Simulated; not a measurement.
## A computed series for SrO: response to strain

The parent structure is SrO in the rock salt structure (space group Fm-3m, No. 225; a = 5.1949 Å). Axes: x, y, z lie along the cube axes.

Strains are applied to the cell and any free atomic positions relax; under biaxial strain the out-of-plane vector relaxes too.

All numbers come from PBE (plane waves to 420 eV, PAW, scalar-relativistic without spin-orbit coupling).

Candidates:
(a) biaxial strain +2.08 %, plane normal [111], relaxed out of plane
(b) biaxial strain +2.50 %, plane normal [111], relaxed out of plane
(c) biaxial strain +0.42 %, plane normal [111], relaxed out of plane
(d) biaxial strain +0.83 %, plane normal [111], relaxed out of plane

Problem. Order them by out-of-plane strain, lowest first.

Solution. (b) biaxial strain +2.50 %, plane normal [111], relaxed out of plane (-1.54 %), (a) biaxial strain +2.08 %, plane normal [111], relaxed out of plane (-1.28 %), (d) biaxial strain +0.83 %, plane normal [111], relaxed out of plane (-0.50 %), (c) biaxial strain +0.42 %, plane normal [111], relaxed out of plane (-0.25 %)

Stability against distortions was not tested.

The program is a quantum-chemistry and plane-wave code.
